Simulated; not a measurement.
We look at the formation energy of Ga3Si2P3 (Pmm2) from the elements. Reaction: 3 P (black phosphorus) + 3 Ga (Cmce) + 2 Si (diamond) → Ga3Si2P3 (Pmm2). The sign is products less reactants. The value is per atom of the solid.

Ga3Si2P3 (Pmm2), 8 atoms in the cell; this is a structure built by hand that this text hasn't matched to a measured one, k-point mesh 10×6×6 on the run's own vectors.
```yaml
crystal:
  lattice:
    - [-3.84070, 0.00000, 0.00000]
    - [0.00000, 0.00000, -5.44471]
    - [0.00000, -7.69158, 0.00000]
  atoms:
    - { symbol: Ga, position: [0.00000, 0.99732, 0.24448] }
    - { symbol: P, position: [0.50000, 0.25408, 0.24741] }
    - { symbol: Ga, position: [0.50000, 0.51382, 0.50000] }
    - { symbol: P, position: [0.00000, 0.76375, 0.50000] }
    - { symbol: Ga, position: [0.00000, 0.99732, 0.75552] }
    - { symbol: P, position: [0.50000, 0.25408, 0.75259] }
    - { symbol: Si, position: [0.50000, 0.48846, 0.00000] }
    - { symbol: Si, position: [0.00000, 0.73119, 0.00000] }
```

P (black phosphorus, Cmce), 4 atoms in the cell, k-point mesh 10×8×10 on the run's own vectors. Conventional cell: a = 3.323 Å, b = 10.194 Å, c = 4.161 Å, α = β = γ = 90.00°.

Ga (Cmce), 4 atoms in the cell, k-point mesh 16×16×14 on the run's own vectors. Conventional cell: a = 4.5119 Å, b = 7.6295 Å, c = 4.5072 Å, α = 90.00°, β = 90.00°, γ = 90.00°.

Si (diamond, Fd-3m), 2 atoms in the cell, k-point mesh 10×10×10 on the run's own vectors. Conventional cell: a = b = c = 5.421 Å, α = β = γ = 90.00°.

All numbers come from an electronic-structure code, plane waves with PAW, the program's default PAW set, cutoff 420 eV, 500 eV for r2SCAN. The structures are at rest with PBE+D3(BJ); other levels are single points on them. HSE06 runs on coarser k-point meshes, mended by the PBE difference between the two meshes. Some cells are metallic or hold partly filled levels, where a hybrid on a coarse mesh is less sure. Neutral cells; Fermi-Dirac smearing of at most 0.10 eV in the solids, energies taken to zero width. The lattices are those relaxed with PBE+D3(BJ), so at other levels the solids can be strained, which adds to the spread. A dispersion term (D3(BJ), or D4 for r2SCAN) was computed beside these levels and is taken off wherever the name lacks it. No zero-point or thermal terms. The structures are the rest points that the relaxations reached, not proven lowest.

Task: Predict the value from r2SCAN+D4.

Result: -0.36 eV/atom, for 3 P (black phosphorus) + 3 Ga (Cmce) + 2 Si (diamond) → Ga3Si2P3 (Pmm2).

Task: What do the other levels give, and how wide is the spread?

Result: 
```
Functional  value (eV/atom)  less r2SCAN+D4
----------  ---------------  --------------
PBE                   -0.30            0.06
PBE+D3(BJ)            -0.27            0.09
HSE06                 -0.36            0.00
```

The levels shown span 0.09 eV/atom, from r2SCAN+D4 (-0.36) to PBE+D3(BJ) (-0.27).
